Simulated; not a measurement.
SnTe (model structure, within 0.1 Å of P6₃/mmc, No. 194, 4 atoms in the cell), treated with HSE06+SOC (PAW).

Numerical settings: plane-wave cutoff 460 eV, 6×6×4 k mesh (along the axes of the cell as run), Fermi–Dirac smearing 0.01 eV, PAW data made under PBE.

Cell (relaxed with PBEsol):

```
CELL_PARAMETERS angstrom
      5.32739     0.00000     0.00000
     -2.66370     4.61366     0.00000
      0.00000     0.00000     6.34846
ATOMIC_POSITIONS crystal
  Sn 0.66667 0.33333 0.06256
  Sn 0.33333 0.66667 0.56256
  Te 0.66667 0.33333 0.56264
  Te 0.33333 0.66667 0.06264
```

Q: Give the computed band gap, smallest direct gap on the k points sampled and direct gap at Γ.

A: 
- band gap: 0.30 eV (on the SCF k mesh) (indirect)
- smallest direct gap on the k points sampled: 0.33 eV
- direct gap at Γ: 2.79 eV

Note: cell and atoms aren't relaxed at this level (pressure 1.2 GPa).

Computed values are for the static lattice.

Computing time: around 70 core-minutes (rough).

A model structure was made by putting elements into a prototype or built by hand; it is no filed structure, need not be a known phase, and can be a saddle point held by its symmetry.
